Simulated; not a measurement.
What isotropic strain −2.40 % does to SnO

The reference is SnO (space group P4/nmm, No. 129; a = 3.837 Å, c = 4.759 Å; layered, stacked along the Cartesian z axis).

Modification: an isotropic linear strain of −2.40 %; the atoms relax in the strained cell.

All numbers come from PBE-D3(BJ), spin-orbit coupling left out. Γ-centred 12×12×10 mesh, Fermi–Dirac width 0.05 eV.

| quantity | base | changed | shift |
|---|---|---|---|
| volume per atom | 17.52 Å³ | 16.29 Å³ | -1.23 Å³ |
| space group | P4/nmm (No. 129) | P4/nmm (No. 129) | – |
| shortest interatomic distance | 2.241 Å | 2.215 Å | -0.026 Å |
| energy relative to the base (free energy F) | 0 meV/atom | +14 meV/atom | +14 meV/atom |
| band gap | zero | zero | – |
| largest internal atomic displacement | – | 0.052 Å | – |

Final structure:

```
SnO
1.0
    3.74500     0.00000     0.00000
    0.00000     3.74500     0.00000
    0.00000     0.00000     4.64460
Sn O
2 2
Direct
  0.50000   0.00000   0.74527
  0.00000   0.50000   0.25473
  0.50000   0.50000   0.00000
  0.00000   0.00000   0.00000
```

No phonon test of stability was made. The final runs are not spin-polarised. A zero or small gap of SnO can be the functional's error rather than a property of the material.
